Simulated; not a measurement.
Here is the system:

```
CELL_PARAMETERS angstrom
      3.84192     0.00000     0.00000
      0.00000     3.84192     0.00000
      0.00000     0.00000     4.48707
ATOMIC_POSITIONS crystal
  Ti 0.50000 0.50000 0.47481
  Pb 0.00000 0.00000 0.03951
  O  0.50000 0.50000 0.86632
  O  0.50000 0.00000 0.36269
  O  0.00000 0.50000 0.36269
```

No spin polarisation.

0.662 holes added to each cell, a density of 1.0×10^22 cm⁻³, with a uniform compensating background at fixed cell and a 300 K Fermi–Dirac width.

Calculations: plane-wave PAW DFT at the r2SCAN level (unnamed code 500 eV), no SOC. k-mesh 12×12×11 (Γ-centred); smearing 0.0259 eV (Fermi–Dirac).

**Question.** Predict the Fermi level from band edge, gap character and gap between the host's bands.

**Answer.** The Fermi level relative to the doped band's edge (positive inside the band; to 0.05 eV) comes out as +0.90 eV, the gap character is indirect, X → Z and the gap between the host's bands comes out as 1.99 eV.

Carriers are added with a uniform compensating background; total energy and stress of such cells depend on the potential's zero and are not compared; many-body gap narrowing is missing at this level. With Pb present, leaving out spin-orbit coupling can change the band edges. Whether these cells are dynamically stable was not tested. The final runs are not spin-polarised. The cell was made from PbTiO₃ (space group P4mm, No. 99) by this change: holes 1.0×10^22 cm⁻³.
